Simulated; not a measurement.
What x(Be) = 0.25, 12 atoms, Cmcm does to MgB2

Consider MgB₂ (space group P6/mmm, No. 191; a = 3.063 Å, c = 3.500 Å).

The other end (x = 1) is MgBe₂ (space group P6/mmm, No. 191; a hypothetical phase, not in the database extracts checked): 12.52 Å³/atom, gap zero; this end may not be an ambient phase.

It is then changed as follows: Be replaces 25.0 % of the B, ordered in a cell of 12 atoms (starting symmetry Cmcm) and fully relaxed.

Calculations: PBEsol (PAW; 420 eV plane waves; scalar-relativistic without spin-orbit coupling). Settings: 8×8×15 k-points, 0.05 eV Fermi–Dirac smearing, for the changed cell.

The volume per atom grows by 0.91 Å³ (9.48 Å³ → 10.39 Å³) and the density falls by 0.28 g/cm³ to 2.40 g/cm³. The shortest interatomic distance falls by 0.065 Å (1.769 Å → 1.704 Å) and the band gap remains zero. The mixing energy is +0.09 eV/atom (to 0.01 eV only: unlike meshes or grids) (against an end that may be hypothetical).

Final structure:

```yaml
crystal:
  lattice:
    - [3.55130, -5.60817, 0.00000]
    - [3.55130, 5.60817, 0.00000]
    - [0.00000, 0.00000, 3.13047]
  atoms:
    - { symbol: Mg, position: [0.37576, 0.13362, 0.25000] }
    - { symbol: Mg, position: [0.13362, 0.37576, 0.75000] }
    - { symbol: Mg, position: [0.86638, 0.62424, 0.25000] }
    - { symbol: Mg, position: [0.62424, 0.86638, 0.75000] }
    - { symbol: B, position: [0.02999, 0.97001, 0.75000] }
    - { symbol: Be, position: [0.79389, 0.20611, 0.25000] }
    - { symbol: B, position: [0.54094, 0.45906, 0.75000] }
    - { symbol: B, position: [0.30566, 0.69434, 0.25000] }
    - { symbol: B, position: [0.97001, 0.02999, 0.25000] }
    - { symbol: B, position: [0.69434, 0.30566, 0.75000] }
    - { symbol: B, position: [0.45906, 0.54094, 0.25000] }
    - { symbol: Be, position: [0.20611, 0.79389, 0.75000] }
```

Each cell is one ordered arrangement of few atoms, which overstates ordering effects compared with a random alloy. No phonon test of stability was made. All final runs are without spin polarisation. MgBe2 changed shape or symmetry markedly on relaxing and may have left the parent's structure type.
